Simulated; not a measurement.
Start from MgO in the rock salt structure (space group Fm-3m, No. 225; a = 4.254 Å). Axes: x, y, z lie along the cube axes.

Level of theory: Kohn–Sham DFT with the PBE functional, run with PAW and 420 eV plane waves, scalar-relativistic without spin-orbit coupling.

Before the change:

| Item | Result |
|---|---|
| Shortest interatomic distance | 4.019 bohr |
| Band gap | 4.46 eV |

It is then changed as follows: uniaxial strain ε_zz = −0.50 %, all other strain components held at zero; the atoms relax in the strained cell.

What does the calculation give for the shortest interatomic distance after the change?

The shortest interatomic distance shrinks by 0.020 bohr (4.019 bohr → 3.999 bohr).

Predict the new band gap.

The band gap grows by 0.04 eV to 4.50 eV.

Whether these cells are dynamically stable was not tested.
